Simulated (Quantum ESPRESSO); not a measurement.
# Worked example: self-consistent single point of HfTiSn2O6 (Fm-3m, 10 atoms in the cell) in Quantum ESPRESSO

Method: LDA (PZ), GBRV 1.5 ultrasoft (LDA) pseudopotentials (plane waves; Quantum ESPRESSO).

The input file:

```fortran
&CONTROL
 calculation = 'scf'
 prefix = 'scf'
 outdir = './out'
 pseudo_dir = './'
 tprnfor = .true.
 tstress = .true.
/
&SYSTEM
 ibrav = 0
 nat = 10
 ntyp = 4
 ecutwfc = 50
 ecutrho = 400
 occupations = 'fixed'
 nbnd = 48
/
&ELECTRONS
 conv_thr = 1.0d-10
 mixing_beta = 0.7
/
ATOMIC_SPECIES
Hf   178.4900  hf_lda_v1.uspp.F.UPF
Ti    47.8670  ti_lda_v1.4.uspp.F.UPF
Sn   118.7100  sn_lda_v1.4.uspp.F.UPF
O     15.9990  o_lda_v1.2.uspp.F.UPF
ATOMIC_POSITIONS {crystal}
Hf    0.0000000000    0.0000000000    0.0000000000
Ti    0.5000000000    0.5000000000    0.5000000000
Sn    0.2500000000    0.2500000000    0.2500000000
Sn    0.7500000000    0.7500000000    0.7500000000
O     0.7436900000    0.2563100000    0.2563100000
O     0.2563100000    0.7436900000    0.7436900000
O     0.2563100000    0.7436900000    0.2563100000
O     0.7436900000    0.2563100000    0.7436900000
O     0.2563100000    0.2563100000    0.7436900000
O     0.7436900000    0.7436900000    0.2563100000
K_POINTS {automatic}
3 3 3  0 0 0
CELL_PARAMETERS {angstrom}
   0.0000000000     4.0426400000     4.0426400000
   4.0426400000     0.0000000000     4.0426400000
   4.0426400000     4.0426400000     0.0000000000
```

Output (repeated stretches shortened):

```
     Message from routine setup:
     using ibrav=0 with symmetry is DISCOURAGED, use correct ibrav instead
     G-vector sticks info
     --------------------
     sticks:   dense  smooth     PW     G-vecs:    dense   smooth      PW
     Sum        3217    1615    439               120501    42615    6231

     bravais-lattice index     =            0
     lattice parameter (alat)  =      10.8039  a.u.
     unit-cell volume          =     891.7062 (a.u.)^3
     number of atoms/cell      =           10
     number of atomic types    =            4
     number of electrons       =        88.00
     number of Kohn-Sham states=           48
     kinetic-energy cutoff     =      50.0000  Ry
     charge density cutoff     =     400.0000  Ry
     scf convergence threshold =      1.0E-10
     mixing beta               =       0.7000
     number of iterations used =            8  plain     mixing
     Exchange-correlation= SLA  PZ   NOGX NOGC
                           (   1   1   0   0   0   0   0)

     crystal axes: (cart. coord. in units of alat)
               a(1) = (   0.000000   0.707107   0.707107 )
               a(2) = (   0.707107   0.000000   0.707107 )
               a(3) = (   0.707107   0.707107   0.000000 )

     reciprocal axes: (cart. coord. in units 2 pi/alat)
               b(1) = ( -0.707107  0.707107  0.707107 )
               b(2) = (  0.707107 -0.707107  0.707107 )
               b(3) = (  0.707107  0.707107 -0.707107 )

     ./hf_lda_v1.uspp.F.UPF
     Pseudo is Ultrasoft + core correction, Zval = 12.0
     Using radial grid of  921 points,  8 beta functions with:
     Q(r) pseudized with  6 coefficients,  rinner =    1.200   1.200   1.200
                                                       1.200   1.200   1.200
                                                       1.200

     ./ti_lda_v1.4.uspp.F.UPF
     Pseudo is Ultrasoft + core correction, Zval = 12.0
   [... lines left out ...]
         4        Sn     tau(   4) = (   1.0606602   1.0606602   1.0606602  )
         5        O      tau(   5) = (   0.3624771   0.7071068   0.7071068  )
         6        O      tau(   6) = (   1.0517365   0.7071068   0.7071068  )
         7        O      tau(   7) = (   0.7071068   0.3624771   0.7071068  )
         8        O      tau(   8) = (   0.7071068   1.0517365   0.7071068  )
         9        O      tau(   9) = (   0.7071068   0.7071068   0.3624771  )
        10        O      tau(  10) = (   0.7071068   0.7071068   1.0517365  )

     number of k points=     4
                       cart. coord. in units 2pi/alat
        k(    1) = (   0.0000000   0.0000000   0.0000000), wk =   0.0740741
        k(    2) = (   0.2357023   0.2357023  -0.2357023), wk =   0.5925926
        k(    3) = (   0.4714045   0.0000000   0.0000000), wk =   0.4444444
        k(    4) = (  -0.0000000  -0.4714045   0.4714045), wk =   0.8888889

     Dense  grid:   120501 G-vectors     FFT dimensions: (  72,  72,  72)

     Smooth grid:    42615 G-vectors     FFT dimensions: (  50,  50,  50)

     Initial potential from superposition of free atoms

     starting charge      82.9999, renormalised to      88.0000

     negative rho (up, down):  1.150E-01 0.000E+00
     Self-consistent Calculation

     iteration #  1     ecut=    50.00 Ry     beta= 0.70
     Davidson diagonalization with overlap
     ethr =  1.00E-02,  avg # of iterations =  2.0

     negative rho (up, down):  1.136E-01 0.000E+00

     total energy              =    -788.76757129 Ry
     estimated scf accuracy    <       3.39693719 Ry

     iteration #  2     ecut=    50.00 Ry     beta= 0.70
     Davidson diagonalization with overlap
     ethr =  3.86E-03,  avg # of iterations =  6.5

     negative rho (up, down):  1.128E-01 0.000E+00

     total energy              =    -784.95888095 Ry
     estimated scf accuracy    <      28.73707269 Ry

     iteration #  3     ecut=    50.00 Ry     beta= 0.70
     Davidson diagonalization with overlap
     ethr =  3.86E-03,  avg # of iterations =  7.2

     negative rho (up, down):  1.139E-01 0.000E+00

     total energy              =    -790.08674250 Ry
     estimated scf accuracy    <       1.82819333 Ry

   [... 11 blocks of this kind left out ...]

     iteration # 15     ecut=    50.00 Ry     beta= 0.70
     Davidson diagonalization with overlap
     ethr =  5.65E-13,  avg # of iterations =  6.0

     negative rho (up, down):  1.162E-01 0.000E+00

     total energy              =    -790.20111756 Ry
     estimated scf accuracy    <          1.2E-10 Ry

     iteration # 16     ecut=    50.00 Ry     beta= 0.70
     Davidson diagonalization with overlap
     ethr =  1.31E-13,  avg # of iterations =  2.2

     negative rho (up, down):  1.162E-01 0.000E+00
     End of self-consistent calculation

          k = 0.0000 0.0000 0.0000 (  5209 PWs)   bands (ev):

   -50.9134 -46.6795 -23.2665 -23.2665 -23.2665 -19.8032 -19.8032 -19.8032
   -11.0775 -11.0775 -11.0734 -11.0734 -11.0734 -11.0429 -11.0429 -11.0429
   -11.0290 -11.0290  -7.9499  -6.8539  -6.8539  -6.2593  -6.2593  -6.2593
     4.1733   4.1733   4.1733   4.3126   4.6723   4.8580   5.0760   5.0760
     5.9294   5.9294   5.9294   8.0054   8.0054   8.0054   8.4739   8.4739
     8.4739   9.0507   9.0507   9.0507  11.5616  11.5616  11.5616  14.5431

          k = 0.2357 0.2357-0.2357 (  5303 PWs)   bands (ev):

   -50.9134 -46.6795 -23.2667 -23.2664 -23.2664 -19.8054 -19.8039 -19.8039
   -11.0675 -11.0654 -11.0654 -11.0638 -11.0638 -11.0503 -11.0488 -11.0488
   -11.0398 -11.0398  -7.5695  -6.7686  -6.7686  -6.7239  -6.3954  -6.3954
     3.1108   3.4337   4.7940   4.7940   5.2271   5.5757   5.5757   5.8558
     5.8558   6.5694   7.0386   7.0386   7.2881   8.0369   8.0369   8.2434
     8.3137   8.5823   8.5823   8.7697  11.9876  12.2019  12.2019  12.8649

   [... 2 blocks of this kind left out ...]

     highest occupied, lowest unoccupied level (ev):     9.0528   11.5616

!    total energy              =    -790.20111756 Ry
     estimated scf accuracy    <          1.3E-11 Ry

     The total energy is the sum of the following terms:
     one-electron contribution =    -201.28480810 Ry
     hartree contribution      =     155.42807528 Ry
     xc contribution           =    -220.86529176 Ry
     ewald contribution        =    -523.47909298 Ry

     convergence has been achieved in  16 iterations

     negative rho (up, down):  1.162E-01 0.000E+00

     Forces acting on atoms (cartesian axes, Ry/au):

     atom    1 type  1   force =    -0.00000000    0.00000000   -0.00000000
     atom    2 type  2   force =    -0.00000000   -0.00000000    0.00000000
     atom    3 type  3   force =     0.00000000    0.00000000    0.00000000
     atom    4 type  3   force =    -0.00000000    0.00000000    0.00000000
     atom    5 type  4   force =     0.00394595   -0.00000000    0.00000000
     atom    6 type  4   force =    -0.00394595    0.00000000   -0.00000000
     atom    7 type  4   force =    -0.00000000    0.00394595    0.00000000
     atom    8 type  4   force =     0.00000000   -0.00394595    0.00000000
     atom    9 type  4   force =     0.00000000    0.00000000    0.00394595
     atom   10 type  4   force =     0.00000000    0.00000000   -0.00394595

     Total force =     0.009666     Total SCF correction =     0.000006

     negative rho (up, down):  1.162E-01 0.000E+00
          total   stress  (Ry/bohr**3)                   (kbar)     P=     -112.53
  -0.00076498  -0.00000000  -0.00000000         -112.53       -0.00       -0.00
  -0.00000000  -0.00076498   0.00000000           -0.00     -112.53        0.00
  -0.00000000   0.00000000  -0.00076498           -0.00        0.00     -112.53

   JOB DONE.
```

The run converged in 16 iterations.

The starting cell comes from a database of computed structures (which also holds hypothetical and non-ambient phases and stackings), without a prior relaxation at this level. Spin-orbit coupling is off. With a pressure of about -11 GPa the cell is away from its equilibrium volume at this level.

Cost on one core of a shared machine: roughly 4 min.
